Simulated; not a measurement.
Results of r²SCAN (plane waves, PAW) for TeO2 (P4₁2₁2, No. 92).

Settings: plane-wave cutoff 560 eV, 8×8×6 k mesh (along the axes of the cell as run), Fermi–Dirac smearing 0.01 eV, scalar-relativistic PAW data made under PBE.

Cell (relaxed at this level):

```cif
data_O8Te4
_chemical_formula_sum 'Te4 O8'
_space_group_name_H-M_alt 'P41212'
_space_group_IT_number 92
_space_group_name_Hall 'P 4abw 2nw'
_cell_length_a 4.84509
_cell_length_b 4.84509
_cell_length_c 7.70595
_cell_angle_alpha 90.000
_cell_angle_beta 90.000
_cell_angle_gamma 90.000
loop_
_atom_site_label
_atom_site_type_symbol
_atom_site_symmetry_multiplicity
_atom_site_Wyckoff_symbol
_atom_site_fract_x
_atom_site_fract_y
_atom_site_fract_z
_atom_site_occupancy
Te1 Te 4 a 0.03023 0.03023 0.00000 1
O1 O 8 b 0.13892 0.26229 0.18352 1
```

Q: What does this level give for the band gap, smallest direct gap on the k points sampled and direct gap at Γ?

A: 
- band gap: 3.44 eV
- smallest direct gap on the k points sampled: 3.51 eV
- direct gap at Γ: 3.88 eV

Spin–orbit coupling is not included.

Computed values are for the static lattice.

The program is a first-principles code.
